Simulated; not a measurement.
Start from SiSe$_{2}$ in the 2H-MoS2 type structure (space group P6_3/mmc, No. 194; a = 3.4402 Å, c = 11.0335 Å; a hypothetical phase, not in the database extracts checked; layered, stacked along the Cartesian z axis).

Level of theory: PBEsol-D3(BJ), scalar-relativistic without spin-orbit coupling.

Base values:

```
Property           Result
---------------  --------
Volume per atom  18.85 Å³
```

Now apply this change: the layers are restacked (two layers a cell, second shifted by a/√3 one way, start P-6m2; a/√3 is a third of the long diagonal of a hexagonal layer's cell, and shifts in brackets are in units of the in-plane vectors) and relaxed.

Starting cell:

```xyz
6
Lattice="-1.7201 -2.9793 0.0000 -1.7201 2.9793 0.0000 0.0000 0.0000 -11.0335" Properties=species:S:1:pos:R:3 pbc="T T T"
Se    -1.7201    -0.9931     0.0000
Si    -1.7201     0.9931    -9.4667
Se    -1.7201    -0.9931    -7.8998
Se    -1.7201     2.9793    -5.5168
Si    -1.7201    -0.9931    -3.9499
Se    -1.7201     2.9793    -2.3830
```

Problem. Estimate the effect on the volume per atom.

Solution. The volume per atom shrinks by 0.10 Å³ to 18.75 Å³.

Problem. Predict the new energy per atom relative to the base.

Solution. The energy per atom is nearly the same (to 0.01 eV per atom only: unlike meshes or grids).

Whether these cells are dynamically stable was not tested. The final runs are not spin-polarised.
